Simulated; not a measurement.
Starting structure for a constructed model of the (111) surface of fcc Ag, (√3x√3)R30°, one Ag adatom (bottom of the slab: a bare face, its two planes held).

```
CELL_PARAMETERS angstrom
      4.40007     2.54038     0.00000
     -4.40007     2.54038     0.00000
      0.00000     0.00000    30.50000
ATOMIC_POSITIONS crystal
  Ag 0.00000 0.66667 0.26269
  Ag 0.33333 0.33333 0.26269
  Ag 0.66667 0.00000 0.26269
  Ag 0.00000 0.33333 0.34122
  Ag 0.33333 0.00000 0.34122
  Ag 0.66667 0.66667 0.34122
  Ag 0.00000 0.00000 0.41975
  Ag 0.33333 0.66667 0.41975
  Ag 0.66667 0.33333 0.41975
  Ag 0.00000 0.66667 0.49827
  Ag 0.33333 0.33333 0.49827
  Ag 0.66667 0.00000 0.49827
  Ag 0.00000 0.33333 0.57680
  Ag 0.33333 0.00000 0.57680
  Ag 0.66667 0.66667 0.57680
  Ag 0.00000 0.00000 0.65533
  Ag 0.33333 0.66667 0.65533
  Ag 0.66667 0.33333 0.65533
  Ag 0.00000 0.66667 0.73731
```

Computed with PBE (plane waves to 420 eV, PAW).

Slab: 19 atoms, 14.5 Å thick at the start with caps and adatoms; k 9x9x1, smearing 0.1 eV, dipole-corrected; 6 atoms held, the rest relaxed; symmetry of the start imposed; no spin, no spin-orbit, no U. Held atoms (counted from 1): 1, 2, 3, 4, 5, 6.

Task: Which atoms move most when this structure relaxes, how far, and what energy is gained?

Result: the energy falls by 0.20 eV. In PBE it lies 0.09 eV a 1x1 cell over the lowest computed structure of the same composition (one added row of Ag in 3). Moves over a fifth of the largest (Å, atoms counted from 1):

```
atom    Δx    Δy     Δz
----  ----  ----  -----
Ag19  0.00  0.00  -0.36
```

Path of the relaxation:

| step | E − E_final (eV) | largest force component (eV/Å) |
|---|---|---|
| 1 | 0.195 | 0.965 |
| 2 | 0.048 | 0.584 |
| 3 | 0.034 | 0.513 |
| 4 | 0.005 | 0.203 |
| 5 | 0.000 | 0.004 |
| 6 | 0.000 | 0.004 |
